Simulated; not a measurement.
## LiCl, response to strain

The reference is LiCl in the rock salt structure (space group Fm-3m, No. 225).

```yaml
crystal:
  lattice:
    - [0.00000, 2.57519, 2.57519]
    - [2.57519, 0.00000, 2.57519]
    - [2.57519, 2.57519, 0.00000]
  atoms:
    - { symbol: Li, position: [0.00000, 0.00000, 0.00000] }
    - { symbol: Cl, position: [0.50000, 0.50000, 0.50000] }
```

Cartesian axes are those of the cell as printed.

Strains are applied to the cell and any free atomic positions relax; under biaxial strain the out-of-plane vector relaxes too.

Calculations: PBE/PAW, no spin-orbit coupling.

Notes on the quantities. in-plane stress: mean in-plane stress (compression positive).

```json
[
 {"case": "base", "in-plane stress": "–", "electron mass": "0.47 mₑ (at Γ)", "volume per atom": "17.08 Å³", "band gap": "6.26 eV"},
 {"case": "biaxial strain −3.00 %, plane normal [001], relaxed out of plane", "in-plane stress": "+2.0 GPa", "electron mass": "0.44 mₑ out of plane, 0.48 mₑ in plane (at Γ)", "volume per atom": "16.52 Å³", "band gap": "6.37 eV"},
 {"case": "biaxial strain −2.50 %, plane normal [001], relaxed out of plane", "in-plane stress": "+1.6 GPa", "electron mass": "0.45 mₑ out of plane, 0.48 mₑ in plane (at Γ)", "volume per atom": "16.61 Å³", "band gap": "6.35 eV"},
 {"case": "biaxial strain −2.00 %, plane normal [001], relaxed out of plane", "in-plane stress": "+1.3 GPa", "electron mass": "0.45 mₑ out of plane, 0.48 mₑ in plane (at Γ)", "volume per atom": "16.70 Å³", "band gap": "6.33 eV"},
 {"case": "biaxial strain −1.50 %, plane normal [001], relaxed out of plane", "in-plane stress": "+0.9 GPa", "electron mass": "–", "volume per atom": "16.79 Å³", "band gap": "6.31 eV"},
 {"case": "biaxial strain −1.00 %, plane normal [001], relaxed out of plane", "in-plane stress": "+0.6 GPa", "electron mass": "0.47 mₑ (at Γ)", "volume per atom": "16.88 Å³", "band gap": "6.29 eV"},
 {"case": "biaxial strain +0.50 %, plane normal [001], relaxed out of plane", "in-plane stress": "-0.3 GPa", "electron mass": "0.47 mₑ (at Γ)", "volume per atom": "17.18 Å³", "band gap": "6.22 eV"},
 {"case": "biaxial strain +1.00 %, plane normal [001], relaxed out of plane", "in-plane stress": "-0.5 GPa", "electron mass": "0.47 mₑ (at Γ)", "volume per atom": "17.28 Å³", "band gap": "6.18 eV"},
 {"case": "biaxial strain +2.00 %, plane normal [001], relaxed out of plane", "in-plane stress": "-0.9 GPa", "electron mass": "–", "volume per atom": "17.48 Å³", "band gap": "6.10 eV"},
 {"case": "biaxial strain +3.00 %, plane normal [001], relaxed out of plane", "in-plane stress": "-1.3 GPa", "electron mass": "0.49 mₑ out of plane, 0.46 mₑ in plane (at Γ)", "volume per atom": "17.70 Å³", "band gap": "6.02 eV"}
]
```

Masses are band curvatures over ±0.01 Å⁻¹ around the edge. No phonon test of stability was made.
